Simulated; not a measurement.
# WC: response to strain

Start from WC (space group P-6m2, No. 187; relaxed with 0.1 eV smearing).

```xyz
2
Lattice="2.9226 0.0000 0.0000 -1.4613 2.5310 0.0000 0.0000 0.0000 2.8464" Properties=species:S:1:pos:R:3 pbc="T T T"
W      0.0000     0.0000     0.0000
C      1.4613     0.8437     1.4232
```

Cartesian axes are those of the cell as printed.

Strains are applied to the cell and any free atomic positions relax; under biaxial strain the out-of-plane vector relaxes too; under stress the whole cell relaxes.

Computed with plane-wave PAW DFT at the PBE level (unnamed code 420 eV), no spin-orbit coupling, earlier PAW set.

Notes on the quantities. pressure: mean of the normal stresses, compression positive.

```json
[
 {"case": "base", "shortest interatomic distance": "2.207 Å", "pressure": "0.0 GPa"},
 {"case": "biaxial strain −4.18 %, plane normal [001], relaxed out of plane", "shortest interatomic distance": "2.170 Å", "pressure": "28.8 GPa"},
 {"case": "biaxial strain −1.64 %, plane normal [001], relaxed out of plane", "shortest interatomic distance": "2.192 Å", "pressure": "10.2 GPa"},
 {"case": "biaxial strain +3.91 %, plane normal [001], relaxed out of plane", "shortest interatomic distance": "2.247 Å", "pressure": "-18.9 GPa"},
 {"case": "uniaxial strain ε_yy = −0.49 %", "shortest interatomic distance": "?", "pressure": "?"},
 {"case": "uniaxial stress, 0.5 GPa compression along x", "shortest interatomic distance": "2.207 Å", "pressure": "–"}
]
```

**Question.** Complete the table.

**Answer.** 
- uniaxial strain ε_yy = −0.49 %, shortest interatomic distance: 2.202 Å
- uniaxial strain ε_yy = −0.49 %, pressure: 1.8 GPa

Stability under load was not tested beyond the relaxation. All final runs are without spin polarisation.
